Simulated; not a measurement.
Bond-angle distributions (per cent of the angles at each element, bins of 10°) of a relaxed model of amorphous silicon carbide (Si$_{24}$C$_{40}$) at 2.78 g/cm³. The numbers are results of PBE, scalar-relativistic without spin-orbit coupling (plane waves to 420 eV, PAW), not measurements.

Preparation: random packing, a CHGNet melt and quench, and a DFT relaxation. It is the lowest in DFT energy of 2 quenches. It is a model cell: composition and starting density were chosen by hand, and all elements were melted together. No dispersion term was used. A short ab initio anneal came between quench and relaxation. Its density started from a set value of 2.78 and ended at 2.78 g/cm³. Cooling (nominally 430 K/ps over its main leg) ran many orders faster than in experiment, which tends to leave more defects and strain. Values belong to this one cell and scatter from quench to quench. The volume was held where the preparation left it, at a PBE pressure of 3.8 GPa. Stress components on the final sampling reach 10.1 GPa. On a 2×2×2 Γ-centred mesh force components of up to 0.24 eV/Å stay, since the relaxation ran on one k-point at (1/4, 1/4, 1/4).

Neighbours within Si-Si 2.66 Å, Si-C 2.28 Å, C-C 1.76 Å count as bonded. The table starts at 50°; smaller angles are left out, so the column at Si falls short of 100.

| angle (°) | at Si | at C |
|---|---|---|
| 50-60 | 4 | 0 |
| 60-70 | 1 | 2 |
| 70-80 | 3 | 3 |
| 80-90 | 4 | 3 |
| 90-100 | 17 | 10 |
| 100-110 | 23 | 23 |
| 110-120 | 22 | 31 |
| 120-130 | 12 | 22 |
| 130-140 | 3 | 5 |
| 140-150 | 2 | 1 |
| 150-160 | 1 | 0 |
| 160-170 | 1 | 1 |
| 170-180 | 0 | 0 |

They go with these counts of neighbours within the cut-offs, cation contacts included: Si mean 4.3, most often 4; C mean 3.6, most often 4.
